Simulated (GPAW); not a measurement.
**Several settings converged on a (110) slab of CsBr (cut from a parent of space group no. 221; 4 atoms in the cell)**

```
CELL_PARAMETERS angstrom
      4.26855     0.00000     0.00000
      0.00000     6.03664     0.00000
      0.00000     0.00000    17.01829
ATOMIC_POSITIONS crystal
  Cs 0.00000 0.50000 0.41132
  Br 0.50000 0.00000 0.41132
  Cs 0.00000 0.00000 0.58868
  Br 0.50000 0.50000 0.58868
```

Base method: PBE, GPAW PAW datasets PBE (gpaw-data 1.0.1) (plane waves; GPAW).

Base settings: mode = pw; ecut = 600 eV; xc = PBE; kpts = 3 2 1; mesh shift (steps) = 0 0 0; occupations.name = fermi-dirac; occupations.width = 0.02 eV; nbands = -8; symmetry.symmorphic = false; symmetry.tolerance = 0.0005.

The count of work is k-points × plane waves × bands × iterations; it is no time. Core times come from one kind of shared machine, to one figure; runs under 30 s give none.

**The vacuum**

In this ladder: nbands = -4; convergence.bands = -2.

At 3.0 Å the space between slabs is practically the crystal's own layer spacing, so that step is bulk CsBr and not a slab. All steps have one k-point along the normal, which is too few for the shortest cells: their energies and forces mix this sampling error with the true interaction between slabs, and the 3.0 Å step gives no sound cleavage energy.

The mesh stays at the base's, so the ladder's end is converged at best in this setting alone.

Only quantities that move along the ladder and can be compared are tabulated; the gap is left out on so coarse a mesh.

| vacuum between outermost atoms (Å) | free energy less the last step's (meV/atom) | largest difference of a force vector from the last step's (eV/Å) | count of work / last | core time / last (rough) |
|---|---|---|---|---|
| 3.0 | -128.01 | 0.045 | 0.29 | – |
| 4.0 | -65.19 | 0.134 | 0.38 | – |
| 5.0 | -21.09 | 0.054 | 0.38 | – |
| 6.0 | -6.35 | 0.016 | 0.37 | 0.3 |
| 7.0 | -1.94 | 0.004 | 0.40 | 0.3 |
| 8.0 | -0.64 | 0.000 | 0.44 | 0.3 |
| 10.0 | -0.07 | 0.001 | 0.43 | – |
| 12.0 | 0.01 | 0.002 | 0.47 | 0.4 |
| 14.0 | 0.01 | 0.002 | 0.54 | 0.4 |
| 17.0 | 0.02 | 0.002 | 0.60 | 0.5 |
| 20.0 | 0.01 | 0.002 | 0.72 | 0.5 |
| 25.0 | 0.00 | 0.000 | 0.85 | 0.6 |
| 30.0 | 0.00 | 0.000 | 1.0 | 1 |

Smallest vacuum between outermost atoms (Å) that holds the forces within 0.01 eV/Å of the last step, with all finer ones: 7.0, at 0.40 of the last step's count of work and about 0.3 of the last step's time; the step before is off by 0.016 eV/Å.

Smallest vacuum between outermost atoms (Å) that holds the free energy within 1 meV/atom of the last step, with all finer ones: 8.0, at 0.44 of the last step's count of work and about 0.3 of the last step's time; the step before is off by 1.9 meV/atom.

**The k-point mesh**

The step 3 2 1 is the base run (nbands = -8, convergence.bands unset). The others have nbands = -4 and convergence.bands = -2, so its work and time don't compare with theirs.

Only quantities that move along the ladder and can be compared are tabulated.

```tsv
kpts	free energy less the last step's (meV/atom)	largest difference of a force vector from the last step's (eV/Å)	count of work / last	core time / last (rough)
2 1 1	-6.38	0.067	0.035	–
2 2 1	29.51	0.025	0.083	0.1
3 2 1	3.84	0.006	0.052	0.09
4 3 1	0.28	0.000	0.11	0.1
5 4 1	0.03	0.000	0.16	0.1
6 4 1	0.01	0.000	0.21	0.2
7 5 1	0.00	0.000	0.25	0.2
8 6 1	0.00	0.000	0.38	0.3
9 7 1	0.00	0.000	0.38	0.4
11 8 1	0.00	0.001	0.52	0.5
12 9 1	0.00	0.000	0.73	0.8
15 10 1	0.00	0.000	1.0	1
```

Coarsest kpts that holds the forces within 0.01 eV/Å of the last step, with all finer ones: 3 2 1; the step before is off by 0.025 eV/Å.

Coarsest kpts that holds the free energy within 1 meV/atom of the last step, with all finer ones: 4 3 1, at 0.11 of the last step's count of work and about 0.1 of the last step's time; the step before is off by 3.8 meV/atom.

**The plane-wave cutoff**

The step at 600 eV is the base run, with other settings of nbands and convergence.bands than the rest, so its work and time don't compare with theirs.

The mesh stays at the base's, so the ladder's end is converged at best in this setting alone.

Only quantities that move along the ladder and can be compared are tabulated; the gap is left out on so coarse a mesh.

| ecut | free energy less the last step's (meV/atom) | count of work / last | core time / last (rough) |
|---|---|---|---|
| 300 eV | 6.95 | 0.13 | – |
| 360 eV | 4.57 | 0.16 | – |
| 420 eV | 3.59 | 0.22 | – |
| 510 eV | 2.24 | 0.28 | 0.4 |
| 600 eV | 1.66 | 0.27 | 0.3 |
| 720 eV | 0.99 | 0.47 | 0.5 |
| 900 eV | 0.21 | 0.65 | 0.6 |
| 1200 eV | 0.00 | 1.0 | 1 |

Coarsest ecut that holds the free energy within 5 meV/atom of the last step, with all finer ones: 360 eV, at 0.16 of the last step's count of work; the step before is off by 6.9 meV/atom.

On the base run: the starting cell has typed, rounded lattice constants, without a prior relaxation at this level. The slab is cut from that crystal, and its faces are unrelaxed. Its lattice was rescaled by up to half a per cent. Spin polarisation is off, which suits this closed-shell ionic slab.
